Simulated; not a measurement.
Step 1 of the relaxation of W vacancy + Ir on the W site in bcc W, charge 0: positions (Å) and forces (eV/Å). Computed with PBE, PAW (plane waves to 420 eV). 4×4×4 shifted k-points, no spin polarisation. The relaxation began from host sites. No random moves were made, so the site's symmetry is held.

```
53
Lattice="9.5529 0.0000 0.0000 0.0000 9.5529 0.0000 0.0000 0.0000 9.5529" Properties=species:S:1:pos:R:3:forces:R:3 pbc="T T T"
Ir     1.5921     1.5921     1.5921   -0.1544   -0.1544   -0.1544
W      0.0000     0.0000     3.1843   -0.2428   -0.2428   -0.3118
W      1.5921     1.5921     4.7764    0.0991    0.0991   -0.2870
W      0.0000     0.0000     6.3686   -0.0592   -0.0592    0.4800
W      1.5921     1.5921     7.9607   -0.2485   -0.2485    0.5453
W      0.0000     3.1843     0.0000   -0.2428   -0.3118   -0.2428
W      1.5921     4.7764     1.5921    0.0991   -0.2870    0.0991
W      0.0000     3.1843     3.1843   -0.3280    0.0709    0.0709
W      1.5921     4.7764     4.7764   -0.0394   -0.0771   -0.0771
W      0.0000     3.1843     6.3686   -0.0209   -0.0772    0.0625
W      1.5921     4.7764     7.9607    0.0264   -0.1099    0.1037
W      0.0000     6.3686     0.0000   -0.0592    0.4800   -0.0592
W      1.5921     7.9607     1.5921   -0.2485    0.5453   -0.2485
W      0.0000     6.3686     3.1843   -0.0209    0.0625   -0.0772
W      1.5921     7.9607     4.7764    0.0264    0.1037   -0.1099
W      0.0000     6.3686     6.3686   -0.0593    0.0489    0.0489
W      1.5921     7.9607     7.9607   -0.0742    0.3340    0.3340
W      3.1843     0.0000     0.0000   -0.3118   -0.2428   -0.2428
W      4.7764     1.5921     1.5921   -0.2870    0.0991    0.0991
W      3.1843     0.0000     3.1843    0.0709   -0.3280    0.0709
W      4.7764     1.5921     4.7764   -0.0771   -0.0394   -0.0771
W      3.1843     0.0000     6.3686   -0.0772   -0.0209    0.0625
W      4.7764     1.5921     7.9607   -0.1099    0.0264    0.1037
W      3.1843     3.1843     0.0000    0.0709    0.0709   -0.3280
W      4.7764     4.7764     1.5921   -0.0771   -0.0771   -0.0394
W      3.1843     3.1843     3.1843    0.0365    0.0365    0.0365
W      4.7764     4.7764     4.7764    0.0689    0.0689    0.0689
W      3.1843     3.1843     6.3686   -0.1033   -0.1033    0.0604
W      4.7764     4.7764     7.9607    0.0585    0.0585    0.0744
W      3.1843     6.3686     0.0000   -0.0772    0.0625   -0.0209
W      4.7764     7.9607     1.5921   -0.1099    0.1037    0.0264
W      3.1843     6.3686     3.1843   -0.1033    0.0604   -0.1033
W      4.7764     7.9607     4.7764    0.0585    0.0744    0.0585
W      3.1843     6.3686     6.3686   -0.0945    0.0389    0.0389
W      4.7764     7.9607     7.9607   -0.0152    0.0224    0.0224
W      6.3686     0.0000     0.0000    0.4800   -0.0592   -0.0592
W      7.9607     1.5921     1.5921    0.5453   -0.2485   -0.2485
W      6.3686     0.0000     3.1843    0.0625   -0.0209   -0.0772
W      7.9607     1.5921     4.7764    0.1037    0.0264   -0.1099
W      6.3686     0.0000     6.3686    0.0489   -0.0593    0.0489
W      7.9607     1.5921     7.9607    0.3340   -0.0742    0.3340
W      6.3686     3.1843     0.0000    0.0625   -0.0772   -0.0209
W      7.9607     4.7764     1.5921    0.1037   -0.1099    0.0264
W      6.3686     3.1843     3.1843    0.0604   -0.1033   -0.1033
W      7.9607     4.7764     4.7764    0.0744    0.0585    0.0585
W      6.3686     3.1843     6.3686    0.0389   -0.0945    0.0389
W      7.9607     4.7764     7.9607    0.0224   -0.0152    0.0224
W      6.3686     6.3686     0.0000    0.0489    0.0489   -0.0593
W      7.9607     7.9607     1.5921    0.3340    0.3340   -0.0742
W      6.3686     6.3686     3.1843    0.0389    0.0389   -0.0945
W      7.9607     7.9607     4.7764    0.0224    0.0224   -0.0152
W      6.3686     6.3686     6.3686    0.0360    0.0360    0.0360
W      7.9607     7.9607     7.9607    0.2097    0.2097    0.2097
```

The cell's energy here lies 0.14 eV above the relaxed end, reached after 5 steps.
